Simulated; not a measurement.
Take KBr in the rock salt structure (space group Fm-3m, No. 225; a = 6.705 Å) as the base. Axes: x, y, z lie along the cube axes.

Level of theory: PBE/PAW, no spin-orbit coupling.

Base values:

| Item | Value |
|---|---|
| Band gap | 4.31 eV |

It is then changed as follows: a pure shear with ε_xy = ε_yx = 0.0143; the atoms relax in the strained cell.

**Question.** What does the calculation give for the band gap and stress after the change?

**Answer.** The band gap decreases by 0.03 eV, from 4.31 eV to 4.28 eV; the stress (xx, yy, zz, yz, xz, xy; compression positive) comes out as (0.00, 0.00, 0.00, 0.00, 0.00, -0.15) GPa.

Whether these cells are dynamically stable was not tested.
